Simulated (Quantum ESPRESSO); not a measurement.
Output of a Quantum ESPRESSO run (abridged):

```
     G-vector sticks info
     --------------------
     sticks:   dense  smooth     PW     G-vecs:    dense   smooth      PW
     Sum        1723    1369    397                47183    33487    5209

     bravais-lattice index     =            2
     lattice parameter (alat)  =      15.7760  a.u.
     unit-cell volume          =     981.5914 (a.u.)^3
     number of atoms/cell      =            6
     number of atomic types    =            2
     number of electrons       =        68.00
     number of Kohn-Sham states=           41
     kinetic-energy cutoff     =      40.0000  Ry
     charge density cutoff     =     200.0000  Ry
     scf convergence threshold =      1.0E-09
     mixing beta               =       0.5000
     number of iterations used =            8  plain     mixing
     Exchange-correlation= SLA  PW   PSX  PSC
                           (   1   4  10   8   0   0   0)

     crystal axes: (cart. coord. in units of alat)
               a(1) = (  -0.500000   0.000000   0.500000 )
               a(2) = (   0.000000   0.500000   0.500000 )
               a(3) = (  -0.500000   0.500000   0.000000 )

     reciprocal axes: (cart. coord. in units 2 pi/alat)
               b(1) = ( -1.000000 -1.000000  1.000000 )
               b(2) = (  1.000000  1.000000  1.000000 )
               b(3) = ( -1.000000  1.000000 -1.000000 )

     ./mg_pbesol_v1.4.uspp.F.UPF
     Pseudo is Ultrasoft, Zval = 10.0
     Using radial grid of  821 points,  7 beta functions with:
     Q(r) pseudized with  8 coefficients,  rinner =    1.200   1.200   1.200
                                                       1.200   1.200

     ./sn_pbesol_v1.4.uspp.F.UPF
     Pseudo is Ultrasoft + core correction, Zval = 14.0
     Using radial grid of  891 points,  6 beta functions with:
     Q(r) pseudized with  8 coefficients,  rinner =    1.350   1.350   1.350
                                                       1.350   1.350

     atomic species   valence    mass     pseudopotential
     Mg               10.00    24.30500     Mg( 1.00)
     Sn               14.00   118.71000     Sn( 1.00)

     48 Sym. Ops., with inversion, found (24 have fractional translation)

   Cartesian axes

     site n.     atom                  positions (alat units)
         1        Mg     tau(   1) = (  -0.6250000   0.6250000   0.6250000  )
         2        Mg     tau(   2) = (  -0.3750000   0.6250000   0.3750000  )
         3        Mg     tau(   3) = (  -0.3750000   0.3750000   0.6250000  )
         4        Mg     tau(   4) = (  -0.6250000   0.3750000   0.3750000  )
         5        Sn     tau(   5) = (   0.0000000   0.0000000   0.0000000  )
         6        Sn     tau(   6) = (  -0.2500000   0.2500000   0.2500000  )

     number of k points=    20  Marzari-Vanderbilt smearing, width (Ry)=  0.0147
                       cart. coord. in units 2pi/alat
        k(    1) = (   0.0000000   0.0000000   0.0000000), wk =   0.0058309
        k(    2) = (  -0.1428571   0.1428571  -0.1428571), wk =   0.0466472
        k(    3) = (  -0.2857143   0.2857143  -0.2857143), wk =   0.0466472
   [... 17 lines left out ...]

     Dense  grid:    47183 G-vectors     FFT dimensions: (  60,  60,  60)

     Smooth grid:    33487 G-vectors     FFT dimensions: (  48,  48,  48)

     Initial potential from superposition of free atoms

     starting charge      64.7990, renormalised to      68.0000

     Self-consistent Calculation

     iteration #  1     ecut=    40.00 Ry     beta= 0.50
     Davidson diagonalization with overlap
     ethr =  1.00E-02,  avg # of iterations =  8.0

     total energy              =    -817.96741497 Ry
     estimated scf accuracy    <       2.38973435 Ry

     iteration #  2     ecut=    40.00 Ry     beta= 0.50
     Davidson diagonalization with overlap
     ethr =  3.51E-03,  avg # of iterations =  2.0

     total energy              =    -818.26692173 Ry
     estimated scf accuracy    <       0.11813730 Ry

     iteration #  3     ecut=    40.00 Ry     beta= 0.50
     Davidson diagonalization with overlap
     ethr =  1.74E-04,  avg # of iterations =  3.5

     total energy              =    -818.28116244 Ry
     estimated scf accuracy    <       0.01087284 Ry

   [... 6 blocks of this kind left out ...]

     iteration # 10     ecut=    40.00 Ry     beta= 0.50
     Davidson diagonalization with overlap
     ethr =  9.06E-11,  avg # of iterations =  3.0

     total energy              =    -818.28150385 Ry
     estimated scf accuracy    <          7.7E-09 Ry

     iteration # 11     ecut=    40.00 Ry     beta= 0.50
     Davidson diagonalization with overlap
     ethr =  1.13E-11,  avg # of iterations =  2.5

     End of self-consistent calculation

          k = 0.0000 0.0000 0.0000 (  4279 PWs)   bands (ev):

   -68.4392 -68.4332 -68.4332 -68.4332 -35.4311 -35.4153 -35.4153 -35.4153
   -35.4103 -35.4103 -35.3890 -35.3890 -35.3890 -35.3678 -35.3678 -35.3678
   -13.8374 -13.8374 -13.8374 -13.8357 -13.8357 -13.8043 -13.8043 -13.7962
   -13.7962 -13.7962  -1.7391   2.2713   4.3486   5.7846   5.7846   5.7846
     5.7952   5.7952   5.7952   6.4683   8.2916   8.2916   8.2916   8.8744
     8.8744

          k =-0.1429 0.1429-0.1429 (  4192 PWs)   bands (ev):

   -68.4390 -68.4335 -68.4332 -68.4332 -35.4291 -35.4146 -35.4145 -35.4145
   -35.4098 -35.4098 -35.3899 -35.3899 -35.3890 -35.3705 -35.3682 -35.3682
   -13.8394 -13.8394 -13.8367 -13.8332 -13.8332 -13.8060 -13.8060 -13.7969
   -13.7948 -13.7948  -1.6236   2.0148   3.8225   5.3186   5.3186   5.4713
     6.0658   6.3058   6.3058   7.2892   7.7778   7.7778   9.0490   9.8268
     9.8268

   [... 18 blocks of this kind left out ...]

     the Fermi energy is     7.5405 ev

!    total energy              =    -818.28150385 Ry
     estimated scf accuracy    <          3.8E-11 Ry
     smearing contrib. (-TS)   =      -0.00158406 Ry
     internal energy E=F+TS    =    -818.27991979 Ry

     The total energy is F=E-TS. E is the sum of the following terms:
     one-electron contribution =    -528.96730688 Ry
     hartree contribution      =     274.94218221 Ry
     xc contribution           =    -151.44600083 Ry
     ewald contribution        =    -412.80879429 Ry

     convergence has been achieved in  11 iterations

     Forces acting on atoms (cartesian axes, Ry/au):

     atom    1 type  1   force =     0.00000000   -0.00000000   -0.00000000
   [... zero for the other atoms too ...]

     Total force =     0.000000     Total SCF correction =     0.000000

          total   stress  (Ry/bohr**3)                   (kbar)     P=      -16.59
  -0.00011281   0.00000000  -0.00000000          -16.59        0.00       -0.00
   0.00000000  -0.00011281   0.00000000            0.00      -16.59        0.00
  -0.00000000   0.00000000  -0.00011281           -0.00        0.00      -16.59

   JOB DONE.
```

What input produced this log?

Other spellings and defaults could give the same log, and not every line can be read from it. The input that was run (DFT, PBEsol, plane waves, GBRV 1.5 ultrasoft (PBESOL) pseudopotentials):

```fortran
&control
    calculation = 'scf'
    prefix = 'scf'
    outdir = './work'
    pseudo_dir = './'
    tprnfor = .true.
    tstress = .true.
/
&system
    ibrav = 2
    celldm(1) = 15.77600061
    nat = 6
    ntyp = 2
    ecutwfc = 40
    ecutrho = 200
    occupations = 'smearing'
    smearing = 'cold'
    degauss = 0.0147
/
&electrons
    conv_thr = 1.0d-9
    mixing_beta = 0.5
/
ATOMIC_SPECIES
Mg    24.3050  mg_pbesol_v1.4.uspp.F.UPF
Sn   118.7100  sn_pbesol_v1.4.uspp.F.UPF
ATOMIC_POSITIONS angstrom
Mg   -5.21768750    5.21768750    5.21768750
Mg   -3.13061250    5.21768750    3.13061250
Mg   -3.13061250    3.13061250    5.21768750
Mg   -5.21768750    3.13061250    3.13061250
Sn    0.00000000    0.00000000    0.00000000
Sn   -2.08707500    2.08707500    2.08707500
K_POINTS automatic
7 7 7  0 0 0
```

The cell is Mg2Sn in a cubic Laves (MgCu2-type) arrangement, not the antifluorite structure that Mg2Sn has at ambient conditions, so its bands and Fermi energy don't describe the ordinary compound. It comes from a database of computed structures, without a prior relaxation at this level.
